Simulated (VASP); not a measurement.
## HfN: transverse stress against strain

HfN (rock salt, Fm-3m, 11.107 Å³/atom and stress up to 0.10 GPa in the relaxed cell, cube axes along x, y and z) under a strain ε along a cube axis (axis z), the other axes held. LDA in VASP (plane waves, PAW), 600 eV, 18×18×18 Γ-centred mesh, Methfessel-Paxton smearing 0.10 eV; ions are relaxed, or left where forces stay under 0.02 eV/Å, within the symmetry of each cell. Stress is positive for a compressed cell.

Here s stands for strain and y for stress xx.

```
strain (%)  stress xx (GPa)
----------  ---------------
-3.00                     ?
-1.50                  1.88
-1.00                  1.19
-0.50                  0.53
0.00                  -0.10
0.50                  -0.70
1.00                  -1.29
1.50                  -1.89
```

The 7 complete rows are fitted with a straight line, y against s. Means: s 0, y -0.054. About the means, the sum of products is -8.7500 and the sum of squares of s is 7.0000; the slope is their ratio. Least squares gives y = -0.054 - 1.2500·s. Residuals (row less fit): 0.059, -0.006, -0.041, -0.046, -0.021, 0.014, 0.039; standard error 0.044 (degrees of freedom: 5). The slope gives the elastic constant C12 = about 120 GPa.

### Question
Estimate the missing y (s = -3.00); what did the run itself give?

### Answer
y = -0.054 - 1.2500 × (-3.0) = 3.696 GPa. The calculation gives 3.83 GPa, 0.134 GPa above the prediction (2.3 % of the range of y with this row included). The row lies outside the fitted rows, so this is an extrapolation. From the scatter of the fitted rows alone, a prediction at this place has a standard error of 0.068 GPa, so the miss is 2.0 times that.

A polynomial of degree 2 through the 12 other runs of the series gives 3.95 there, which overshoots the run, so a quadratic term alone doesn't account for the miss. Higher terms or, in a metal, noise of the mesh may both play a part; these rows don't tell them apart. In a metal these values are sensitive to mesh and smearing; energies are taken to zero smearing, stresses follow the free energy. For HfN: the electron count is odd and the run is not spin-polarised, which forces a metal. Rows are the converged runs of the series near zero and its far end; series whose fitted rows scatter by over a few per cent of the range, as at a crossing or softening among them, aren't shown in this form, nor equations of state whose B0' disagrees with the runs' pressures. Most that stay on the fit to the last digits aren't either.
